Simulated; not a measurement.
Consider SnSe2 in the CdI2 type structure (space group P-3m1, No. 164; a = 3.794 Å, c = 5.744 Å; layered, stacked along the Cartesian z axis).

Perturbation: the layers are restacked (two layers a cell, second turned by 180° and shifted by [0, 0], start P6_3/mmc; shifts [u, v] are in units of the layer's in-plane vectors (at 120° in hexagonal layers), while a₁, a₂ are such vectors taken at 60°) and relaxed.

Levels (PAW): PBEsol-D3(BJ) (420 eV, spin-orbit coupling left out); r2SCAN (500 eV, without spin-orbit coupling); HSE06 (420 eV, without spin-orbit coupling).

One geometry, relaxed with PBEsol-D3(BJ), under each level:

| level | band gap |
|---|---|
| PBEsol-D3(BJ) | 0.28 eV |
| r2SCAN | … |
| HSE06 | 0.97 eV |

Task: Give the withheld r2SCAN results.

Result: 
- r2SCAN, band gap: 0.62 eV

Single points use the geometry relaxed with PBEsol-D3(BJ). HSE06 was sampled on its mesh, a few special points and the semilocal edge points, so its gap is an upper bound. Stability against distortions was not tested. The final runs are not spin-polarised. The zero or small gap of SnSe2 may open or grow at a better level of theory.
